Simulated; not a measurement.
```
CELL_PARAMETERS angstrom
      3.55830     0.00000     0.00000
     -1.77915     3.08157     0.00000
      0.00000     0.00000    20.42240
ATOMIC_POSITIONS crystal
  Pb 0.00000 0.00000 0.00099
  Pb 0.66667 0.33333 0.14388
  Pb 0.33333 0.66667 0.28469
  Pb 0.00000 0.00000 0.42758
  Pb 0.33333 0.66667 0.57253
  Pb 0.00000 0.00000 0.71429
  Pb 0.66667 0.33333 0.85604
```

Level of theory: PBE (plane waves to 420 eV, PAW). Scalar-relativistic, without spin–orbit coupling; with elements this heavy, including it can shift small energy differences between stackings. Its k-point mesh 27×27×7, Fermi–Dirac width 0.1 eV.

Problem. Which polytype is this, and how does it compare with the cubic form?

Solution. Pb 7H (hcchhch), stacking ACBABAC, hexagonality 57 %, space group P-3m1 (a stacking that need not occur in nature); +9 meV/atom against 3C, layer spacing over a = 0.8199 (ideal 0.8165).
